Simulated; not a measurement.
Functionals compared on a constructed model of the (110) surface of bcc Ta, a pseudomorphic layer of Rh in the host's stacking (bottom of the slab: a bare face, its two planes held), in the program (plane waves, PAW). The structure was relaxed with PBE; the other rows are single points on it. Cutoff 420 eV (500 eV for r2SCAN).

Model: 7-atom slab, 14.5 Å thick at the start, 14x14x1 mesh, Fermi-Dirac 0.1 eV, dipole correction, 2 atoms held, the rest relaxed; start symmetry kept, larger cells not searched; no spin, no spin-orbit, no U. It is one candidate, not shown to be the stable structure of the face. These notes are the PBE run's.

```json
[
 {"functional": "PBE", "work function of the top face (eV)": "4.39", "rough cost of the single point": "–"},
 {"functional": "RPBE", "work function of the top face (eV)": "4.20", "rough cost of the single point": "very roughly 70 core-seconds"},
 {"functional": "r2SCAN", "work function of the top face (eV)": "4.33", "rough cost of the single point": "about 2.4 core-minutes (a rough figure)"}
]
```

The program is a quantum-chemistry and plane-wave code.
